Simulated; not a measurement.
Consider a periodic stack without vacuum, cubic SrZrO3 (0 0 1) on germanium (0 0 1) (film strained to the substrate, faces as cut): substrate slab Ge12, film Sr3Zr2O7, surface cells [[1, 0], [1, 1]] and [[0, 1], [-1, 0]], film strained by -2.4 and -2.4 %, faces Ge/Ge and OSr/OSr as cut (like faces can put a slab off its formula). Its start:

```
CELL_PARAMETERS angstrom
      4.07294     0.00000    -0.01318
      0.00000     4.07294    -0.06890
      1.26788     1.55306    29.02970
ATOMIC_POSITIONS crystal
  Ge 0.97386 0.88620 0.08658
  Ge 0.48715 0.68826 0.04043
  Ge 0.44127 0.38316 0.18523
  Ge 0.95587 0.37695 0.13637
  Ge 0.90661 0.85561 0.28410
  Ge 0.42135 0.87089 0.23448
  Ge 0.37996 0.31924 0.38315
  Ge 0.89328 0.34191 0.33374
  Ge 0.86010 0.81655 0.48365
  Ge 0.37297 0.80535 0.43276
  Ge 0.33402 0.95251 0.55421
  Ge 0.82093 0.33461 0.54172
  Sr 0.10766 0.46818 0.64799
  Zr 0.57888 0.81643 0.73684
  O  0.07423 0.80066 0.75029
  O  0.57261 0.30870 0.75166
  O  0.60451 0.79417 0.66850
  Sr 0.05834 0.29574 0.80591
  Zr 0.53082 0.77080 0.89086
  O  0.02664 0.76376 0.90425
  O  0.52579 0.26932 0.90412
  O  0.55122 0.79087 0.82248
  Sr 0.01013 0.23814 0.96146
  O  0.50514 0.79203 0.97917
```

The start was prepared with a machine-learned potential, and the result is one local minimum, with the in-plane cell held and forces under 0.04 eV/Å; the film can end far from its bulk form.

Method: PBE (plane waves to 420 eV, PAW). Scalar-relativistic, without spin–orbit coupling; PBE gaps are too small against experiment. Its k-point mesh 6×6×1, Fermi–Dirac width 0.05 eV.

Task: Predict the relaxed interface.

Result: 
- interface area: 16.6 Å²
- period: 28.79 Å
- gaps between the outermost planes at the two interfaces: 2.58 and 1.82 Å
- Ge–Sr contacts across the interfaces within 1.22 times the sum of covalent radii: 8, mean 3.57 Å
- Ge–O contacts across the interfaces within 1.22 times the sum of covalent radii: 1, mean 1.85 Å
- spin-polarised check at this geometry: falls back to no moment
